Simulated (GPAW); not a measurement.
**Several settings converged on InSb (R3m, 2 atoms in the cell)**

```xyz
2
Lattice="0.0000 3.2303 3.2303 3.2303 0.0000 3.2303 3.2303 3.2303 0.0000" Properties=species:S:1:pos:R:3 pbc="T T T"
In     0.0289     0.0289     0.0289
Sb     1.6151     1.6151     1.6151
```

Base method: LDA (Perdew-Wang 92), GPAW PAW datasets LDA (gpaw-data 1.0.1) (plane waves; GPAW).

Base settings: mode = pw; ecut = 550 eV; xc = LDA; kpts = 3 3 3; mesh shift (steps) = 0 0 0; occupations.name = fermi-dirac; occupations.width = 0.01 eV; nbands = -6; convergence.forces = 0.001 eV/Å; convergence.bands = -4.

The count of work is k-points × plane waves × bands × iterations; it is no time. Core times come from one kind of shared machine, to one figure; runs under 30 s give none.

**The k-point mesh**

Moved along: nbands, convergence.bands.

The second cell is the first with its lattice scaled by 0.98.

Only quantities that move along the ladder and can be compared are tabulated.

| kpts | free energy less the last step's (meV/atom) | energy of the compressed cell less the first (meV/atom) | pressure (GPa) | largest difference of a force vector from the last step's (eV/Å) | count of work / last | core time / last (rough) |
|---|---|---|---|---|---|---|
| 2 2 2 | 1000.77 | 99.34 | 5.92 | 0.278 | 0.014 | – |
| 3 3 3 | 246.85 | 32.89 | 0.88 | 0.074 | 0.022 | – |
| 7 7 7 | 5.46 | 11.85 | -0.71 | 0.006 | 0.18 | 0.2 |
| 9 9 9 | 1.30 | 11.49 | -0.73 | 0.004 | 0.39 | 0.5 |
| 11 11 11 | 0.29 | 11.39 | -0.73 | 0.002 | 0.71 | 0.8 |
| 13 13 13 | 0.00 | 11.37 | -0.74 | 0.000 | 1.0 | 1 |

Coarsest kpts that holds the energy of the compressed cell less the first within 0.2 meV/atom of the last step, with all finer ones: 9 9 9, at 0.39 of the last step's count of work; the step before is off by 0.48 meV/atom.

Coarsest kpts that holds the forces within 0.02 eV/Å of the last step, with all finer ones: 7 7 7, at 0.18 of the last step's count of work and about 0.2 of the last step's time; the step before is off by 0.074 eV/Å.

Coarsest kpts that holds the free energy within 5 meV/atom of the last step, with all finer ones: 9 9 9, at 0.39 of the last step's count of work; the step before is off by 5.5 meV/atom.

The energy difference between the two cells stays within 1 meV/atom of the last step's from 7 7 7 on, the total only from 11 11 11 on: much of the error is common to both cells and cancels.

**The k-point mesh at a smearing width of 0.05 eV**

In this ladder: occupations.width = 0.05 eV; nbands = -8; convergence.bands = default.

The second cell is the first with its lattice scaled by 0.98.

Only quantities that move along the ladder and can be compared are tabulated.

| kpts | free energy less the last step's (meV/atom) | energy of the compressed cell less the first (meV/atom) | pressure (GPa) | largest difference of a force vector from the last step's (eV/Å) | count of work / last | core time / last (rough) |
|---|---|---|---|---|---|---|
| 3 3 3 | 244.90 | 32.66 | 0.88 | 0.066 | 0.013 | – |
| 5 5 5 | 28.85 | 13.80 | -0.56 | 0.017 | 0.046 | – |
| 7 7 7 | 5.46 | 11.83 | -0.70 | 0.009 | 0.090 | 0.1 |
| 10 10 10 | 0.72 | 11.42 | -0.75 | 0.002 | 0.24 | 0.4 |
| 12 12 12 | 0.21 | 11.38 | -0.74 | 0.003 | 0.46 | 0.6 |
| 17 17 17 | 0.00 | 11.35 | -0.76 | 0.000 | 1.0 | 1 |

Coarsest kpts that holds the free energy within 1 meV/atom of the last step, with all finer ones: 10 10 10, at 0.24 of the last step's count of work and about 0.4 of the last step's time; the step before is off by 5.5 meV/atom.

Coarsest kpts that holds the forces within 0.01 eV/Å of the last step, with all finer ones: 7 7 7, at 0.090 of the last step's count of work and about 0.1 of the last step's time; the step before is off by 0.017 eV/Å.

Coarsest kpts that holds the energy of the compressed cell less the first within 2 meV/atom of the last step, with all finer ones: 7 7 7, at 0.090 of the last step's count of work and about 0.1 of the last step's time; the step before is off by 2.5 meV/atom.

The energy difference between the two cells stays within 1 meV/atom of the last step's from 7 7 7 on, the total only from 10 10 10 on: much of the error is common to both cells and cancels.

**The SCF threshold**

In this ladder: nbands = -8; convergence.forces = default; convergence.bands = default. Moved along: convergence.density, convergence.eigenstates.

The mesh stays at the base's, so the ladder's end is converged at best in this setting alone.

Only quantities that move along the ladder and can be compared are tabulated.

```tsv
convergence.energy	largest difference of a force vector from the last step's (eV/Å)	count of work / last
0.004 eV/electron	0.007	0.11
4e-05 eV/electron	0.008	0.14
4e-07 eV/electron	0.000	0.25
4e-09 eV/electron	0.000	0.33
4e-14 eV/electron	0.000	1.0
```

Coarsest convergence.energy that holds the forces within 0.005 eV/Å of the last step, with all finer ones: 4e-07 eV/electron, at 0.25 of the last step's count of work; the step before is off by 0.008 eV/Å.

On the base run: the starting cell has typed, rounded lattice constants, without a prior relaxation at this level. Its lattice was rescaled by up to half a per cent. One atom was moved a little off its site on purpose. The run gives no clean gap (levels at the Fermi energy touch, overlap or are partly filled at this smearing), which alone does not show that the compound is a metal. Without a gap this mesh is coarse (it stands for a supercell whose shortest vector is 14 Å).
